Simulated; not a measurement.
# A self-consistent single point of a (111) slab of GaSb (cut from a parent of space group no. 216; 16 atoms in the cell) with the unnamed code

Level of theory: revPBE, PAW files made with PBE (plane waves; the unnamed code).

Input as run:

Unnamed-code input:
```yaml
crystal:
  lattice:
    - [8.592533, 0.000000, 0.000000]
    - [4.296266, 7.441351, 0.000000]
    - [0.000000, 0.000000, 16.200800]
  atoms:
    - { symbol: Ga, position_ang: [5.231069, 6.281535, 5.000004] }
    - { symbol: Ga, position_ang: [7.379203, 2.560859, 5.000004] }
    - { symbol: Ga, position_ang: [3.082936, 2.560859, 5.000004] }
    - { symbol: Ga, position_ang: [9.527336, 6.281535, 5.000004] }
    - { symbol: Ga, position_ang: [9.527336, 3.801079, 8.543297] }
    - { symbol: Ga, position_ang: [3.082936, 0.080404, 8.543297] }
    - { symbol: Ga, position_ang: [7.379203, 0.080404, 8.543297] }
    - { symbol: Ga, position_ang: [5.231069, 3.801079, 8.543297] }
    - { symbol: Sb, position_ang: [5.231069, 6.281535, 7.657503] }
    - { symbol: Sb, position_ang: [7.379203, 2.560859, 7.657503] }
    - { symbol: Sb, position_ang: [3.082936, 2.560859, 7.657503] }
    - { symbol: Sb, position_ang: [9.527336, 6.281535, 7.657503] }
    - { symbol: Sb, position_ang: [9.527336, 3.801079, 11.200796] }
    - { symbol: Sb, position_ang: [3.082936, 0.080404, 11.200796] }
    - { symbol: Sb, position_ang: [7.379203, 0.080404, 11.200796] }
    - { symbol: Sb, position_ang: [5.231069, 3.801079, 11.200796] }
kpoints:
  mp_grid:
    grid: [3, 3, 1]
hamiltonian:
  xc: revpbe
  pseudopotentials:
    paw: { folder: ./paw }
    kind: paw
scf:
  occupations:
    method: fermi_dirac
    width: 0.0073 Ry
output:
  forces: true
  eigenvalues: true
  stress: true
```

Log, with long lists cut:

```
WARN the atoms were moved onto the symmetric positions of the space group found under crystal.symmetry.tolerance 1.0e-5 (fractional …
WARN basis.ecutwfc = 420 eV, the default
WARN dft: RAYON_NUM_THREADS=1 ignored (pool sized by the plan → 1); use --threads N
Pseudopotentials: kind: paw
Pseudopotential: Ga, paw, valence charge 13
Pseudopotential: Sb, paw, valence charge 15
Crystal: 16 atoms, lattice volume = 1035.880 Å³
Basis set: ecut = 420 eV, 20365 PW (Γ), exchange–correlation on 120×120×240 points (8 copies of the dense FFT grid, shifted against one another)
Bands: 135, of which v1, the nominal top of the filled ones, is band 112 counted from 1 (111 counted from 0)
Symmetry: 24 space group operations
Space group: P3m1 (ITA 156), of the structure as read, at distance tolerance 1.0e-4 Å
k-points: 3 of 9 (time reversal used)
PAW frozen core: Ga, regenerated for the run's functional, and the local potential with it
PAW frozen core: Sb, regenerated for the run's functional, and the local potential with it
Initial density: superposition of atomic densities (neutral atoms: chi_scale 0, normalization atom)
Initial wavefunctions: pseudopotential atomic-orbital guess
Eigensolver: davidson
Functional: x = revpbe(κ = 1.245, μ = 0.2195149727645171), c = pbe(β = 0.06672455060314922)
SCF iter   1: F=—  HF=-82215.736210 eV  |F-HF|=—  |Δ(HF+E_count)|=         —  Δρ=1.72e-2  dr2=9.24e0  ethr=3.10e-3  ⟨swp⟩=6.7  Hψ=1568  notcnv=0
all-band conjugate gradients solve this SCF's bands
preconditioner: auto → LDOS
SCF iter   2: F=—  HF=-82215.473212 eV  |F-HF|=—  |Δ(HF+E_count)|=   2.63e-1  Δρ=1.02e-2  dr2=1.98e1  ethr=3.10e-3  ⟨swp⟩=5.0  Hψ=705  notcnv=0  defer=12
SCF iter   3: F=—  HF=-82214.318983 eV  |F-HF|=—  |Δ(HF+E_count)|=    1.15e0  Δρ=3.10e-3  dr2=4.43e-1  ethr=3.10e-3  ⟨swp⟩=3.0  Hψ=559  notcnv=0  defer=14
SCF iter   4: F=—  HF=-82214.283746 eV  |F-HF|=—  |Δ(HF+E_count)|=   3.52e-2  Δρ=1.16e-3  dr2=2.53e-2  ethr=1.98e-4  ⟨swp⟩=3.0  Hψ=585  notcnv=0  defer=14
SCF iter   5: F=—  HF=-82214.277459 eV  |F-HF|=—  |Δ(HF+E_count)|=   6.29e-3  Δρ=4.26e-4  dr2=2.71e-3  ethr=1.13e-5  ⟨swp⟩=2.3  Hψ=689  notcnv=0  defer=13
SCF iter   6: F=—  HF=-82214.276927 eV  |F-HF|=—  |Δ(HF+E_count)|=   5.32e-4  Δρ=1.60e-4  dr2=6.28e-4  ethr=1.21e-6  ⟨swp⟩=2.0  Hψ=546  notcnv=0  defer=13
SCF iter   7: F=—  HF=-82214.277128 eV  |F-HF|=—  |Δ(HF+E_count)|=   2.00e-4  Δρ=5.40e-5  dr2=8.85e-5  ethr=2.80e-7  ⟨swp⟩=2.0  Hψ=580  notcnv=0  defer=13
SCF iter   8: F=—  HF=-82214.276894 eV  |F-HF|=—  |Δ(HF+E_count)|=   2.34e-4  Δρ=2.52e-5  dr2=9.36e-5  ethr=3.95e-8  ⟨swp⟩=2.0  Hψ=689  notcnv=0  defer=13
SCF iter   9: F=—  HF=-82214.276901 eV  |F-HF|=—  |Δ(HF+E_count)|=   7.77e-6  Δρ=7.98e-6  dr2=4.71e-6  ethr=3.95e-8  ⟨swp⟩=2.0  Hψ=472  notcnv=0  defer=13
SCF iter  10: F=—  HF=-82214.276902 eV  |F-HF|=—  |Δ(HF+E_count)|=   9.68e-7  Δρ=3.60e-6  dr2=2.13e-7  ethr=2.10e-9  ⟨swp⟩=2.0  Hψ=621  notcnv=0  defer=13
SCF iter  11: F=-82214.276903 eV  HF=-82214.276903 eV  |F-HF|=3.87e-8  |Δ(HF+E_count)|=   1.03e-7  Δρ=1.69e-6  dr2=2.93e-8  ethr=4.46e-11  ⟨swp⟩=13.0  Hψ=1802  notcnv=0
SCF 1 converged in 11 iterations: F = -82214.276903 eV  dr2 = 2.93e-8
SCF converged after 11 iterations
Free energy (F): -82214.276903 eV
Harris-Foulkes:  -82214.276903 eV  (|F-HF|=3.87e-8)
Internal energy: -82213.942585 eV  (E = F + TS)
E sigma→0 (E₀):  -82214.109744 eV
Entropy (-TS):   -0.334318 eV (-20.895 meV/atom)
Fermi energy:    1.003452 eV
--- Per-component energies (eV) ---
  E_band       = -3526.897773
  E_kinetic    = 2168.527216
  E_local      = -80748.759768  (includes V_loc(G=0)·N_el)
  E_nonlocal   = 2336.127338
  E_hartree    = 39940.445869
  E_xc         = -1282.888814
  E_vxc        = -1147.902880  (∫ρ·V_xc dr)
  E_paw        = -52314.821664  (= ΣΔE_a)
  E_vpaw       = -6015.770148  (= ΣTr[D̂ρ^β])
  E_aug_tail   = -0.000485  (compensation charges beyond the density's cutoff)
  E_ewald      = 7688.197906
  E_core_change = -0.770183  (= ΣΔE_core)
  E_smearing   = -0.334318  (= −TS)
  E_closure    = 0.000000  (closes the sum)
  Σ components = -82214.276903   (vs F -82214.276903, Δ=0.00e0)
--- Forces (eV/Å), atoms counted from 1 ---
  atom   1  Ga    -0.00000000     0.00000000    -0.71709024
  atom   2  Ga    -0.00000000     0.00000000    -0.71709024
  atom   3  Ga     0.00000000     0.00000000    -0.71709024
  atom   4  Ga    -0.00000000     0.00000000    -0.71709024
  atom   5  Ga    -0.00000000    -0.00000000     0.58914653
  atom   6  Ga    -0.00000000     0.00000000     0.58914653
  atom   7  Ga    -0.00000000    -0.00000000     0.58914653
  atom   8  Ga    -0.00000000     0.00000000     0.58914653
  atom   9  Sb    -0.00000000     0.00000000     0.05997762
  atom  10  Sb    -0.00000000     0.00000000     0.05997762
  atom  11  Sb     0.00000000     0.00000000     0.05997762
  atom  12  Sb     0.00000000     0.00000000     0.05997762
  atom  13  Sb    -0.00000000    -0.00000000     0.06797001
  atom  14  Sb    -0.00000000    -0.00000000     0.06797001
  atom  15  Sb    -0.00000000    -0.00000000     0.06797001
  atom  16  Sb    -0.00000000    -0.00000000     0.06797001
  max |Σ_I F_I| component: 1.57e-5 eV/Å
--- Stress (GPa, compression-positive) ---
       -0.582610      -0.000000      -0.000000
       -0.000000      -0.582610       0.000000
        0.000000       0.000000       1.643844
  P = ⅓ Tr σ = 0.1595 GPa (1.595 kbar)
  The stress holds the Pulay correction. Without it, at fixed plane waves, as pw.x and ABINIT print it: P = 0.1494 GPa
--- Band table (eV) ---
  k-point 0: bands = ["-27.9246", "-27.9246", "-27.9245", "-27.9245", "-27.9245", "-27.9209", "-27.9209", "-27.9209", "-27.8225", "-27.8225", "-27.8225", "-27.8216", "-27.8216", "-27.8216", "-27.8213", "-27.8213", "-27.7988", "-27.7969", "-27.7969", [...]
  k-point 1: bands = ["-27.9245", "-27.9245", "-27.9238", "-27.9238", "-27.9237", "-27.9218", "-27.9215", "-27.9215", "-27.8223", "-27.8223", "-27.8222", "-27.8218", "-27.8218", "-27.8216", "-27.8215", "-27.8214", "-27.7983", "-27.7974", "-27.7969", [...]
  k-point 2: bands = ["-27.9243", "-27.9243", "-27.9243", "-27.9225", "-27.9225", "-27.9225", "-27.9224", "-27.9224", "-27.8221", "-27.8221", "-27.8220", "-27.8220", "-27.8220", "-27.8215", "-27.8215", "-27.8215", "-27.7976", "-27.7976", "-27.7976", [...]
```

The run converged in 11 iterations.

The starting cell comes from a database of computed structures (which also holds hypothetical and non-ambient phases and stackings), without a prior relaxation at this level. The slab is cut from that crystal, and its faces are unrelaxed. The cut leaves each outermost Ga and Sb atom with one bond and three broken ones, not the usual (111) termination with one broken bond per surface atom. Its lattice was rescaled in the plane by a random factor within 2.5 % of one. Spin-orbit coupling is off. The two faces of this cut differ, and no dipole correction was used.

Cost on one core of a shared machine: roughly 30 s.
